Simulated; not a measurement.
Effect of pressure 10 GPa on WO3

Consider WO3 (space group P6/mmm, No. 191; a = 7.442 Å, c = 3.826 Å).

Perturbation: cell and atoms relaxed at a pressure of 10 GPa.

Method: plane-wave PAW DFT at the PBE level (unnamed code 420 eV), no spin-orbit coupling. Γ-centred 4×4×7 mesh, Fermi–Dirac width 0.05 eV.

```csv
quantity,base,changed,shift
volume per atom,15.29 Å³,14.51 Å³,-0.78 Å³
density,6.29 g/cm³,6.63 g/cm³,+0.34 g/cm³
c/a ratio,0.514,0.517,+0.003
shortest interatomic distance,1.913 Å,1.886 Å,-0.027 Å
band gap,0.66 eV,0.72 eV,+0.06 eV
gap character,"indirect, A → Γ","indirect, A → Γ",–
smallest direct gap,1.39 eV,1.49 eV,+0.10 eV
mean gap deformation potential ΔEg/Δln V,–,-1.1 eV,–
electron mass,"0.16 mₑ along c, 0.34 mₑ across (at Γ)","0.16 mₑ along c, 0.33 mₑ across (at Γ)",–
```

Final structure:

```
WO3
1.0
    7.30103     0.00000     0.00000
   -3.65051     6.32288     0.00000
    0.00000     0.00000     3.77295
W O
3 9
Direct
  0.50000   0.50000   0.00000
  0.00000   0.50000   0.00000
  0.50000   0.00000   0.00000
  0.21130   0.42259   0.00000
  0.78870   0.57741   0.00000
  0.78870   0.21130   0.00000
  0.21130   0.78870   0.00000
  0.57741   0.78870   0.00000
  0.42259   0.21130   0.00000
  0.00000   0.50000   0.50000
  0.50000   0.00000   0.50000
  0.50000   0.50000   0.50000
```

With W present, leaving out spin-orbit coupling can change the band edges. Load acts through the strain it causes; cell and atoms are relaxed under it. Masses are band curvatures over ±0.01 Å⁻¹ around the edge. Whether these cells are dynamically stable was not tested. Competing high-pressure phases were not computed.
